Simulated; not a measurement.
# NaNbO3 in the cubic perovskite structure (space group Pm-3m, No. 221; a model cell)

```cif
data_NaNbO3
_chemical_formula_sum 'Na1 Nb1 O3'
_space_group_name_H-M_alt 'P 1'
_space_group_IT_number 1
_cell_length_a 3.94835
_cell_length_b 3.94835
_cell_length_c 3.94835
_cell_angle_alpha 90.000
_cell_angle_beta 90.000
_cell_angle_gamma 90.000
loop_
_space_group_symop_operation_xyz
  'x, y, z'
loop_
_atom_site_label
_atom_site_type_symbol
_atom_site_fract_x
_atom_site_fract_y
_atom_site_fract_z
_atom_site_occupancy
Na1 Na 0.00000 0.00000 0.00000 1
Nb1 Nb 0.50000 0.50000 0.50000 1
O1 O 0.00000 0.50000 0.50000 1
O2 O 0.50000 0.50000 0.00000 1
O3 O 0.50000 0.00000 0.50000 1
```

Calculations: r2SCAN, no spin-orbit coupling. k-mesh 8×8×8 (Γ-centred); smearing 0.05 eV (Fermi–Dirac).

The volume per atom is 12.31 Å³ and the density is 4.42 g/cm³. The band gap is 2.09 eV, indirect, R → Γ. The lowest conduction-band minima above the VBM comes out as Γ 2.09 eV and the total energy comes out as -1552.747 eV/atom (σ→0; compares only within this code and set-up).

Whether these cells are dynamically stable was not tested. Many cubic perovskites are stable only at high temperature; tilts and polar distortions were not tested.
